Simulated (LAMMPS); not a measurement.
Symmetric tilt boundaries about [11-2] in Al (fcc) at 0 K, each the lowest of many starting structures.

Method: classical force field (static), pair style eam, file Al_jnp.eam (LAMMPS).

```
rotation (°)      energy   Σ  excess volume   plane
------------  ----------  --  -------------  ------
63            0.610 J/m²  11         0.27 Å   (714)
102           0.504 J/m²   5         0.27 Å  (5-12)
136           0.369 J/m²   7         0.10 Å  (4-21)
```
